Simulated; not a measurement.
Take IrO2 in the rutile structure (space group P4_2/mnm, No. 136; a = 4.488 Å, c = 3.161 Å) as the base. Axes: x, y, z lie along a, b, c of the conventional cell.

All numbers come from Kohn–Sham DFT with the r2SCAN functional, run with PAW and 500 eV plane waves, no spin-orbit coupling.

For the base:

The shortest interatomic distance is 3.701 bohr. The pressure is 0.0 GPa.

One thing is altered: biaxial strain −0.74 %, plane normal [001], relaxed out of plane (Cartesian); in-plane vectors clamped, the third vector and the atoms free.

**Question.** What does the calculation give for the shortest interatomic distance after the change?

**Answer.** The shortest interatomic distance shrinks by 0.018 bohr, from 3.701 bohr to 3.683 bohr.

**Question.** Predict the new pressure.

**Answer.** The pressure (mean of the normal stresses, compression positive) goes from zero to 2.5 GPa.

No phonon test of stability was made. No Hubbard U is applied, and correlation can decide whether such a compound is a metal. The final runs are not spin-polarised.
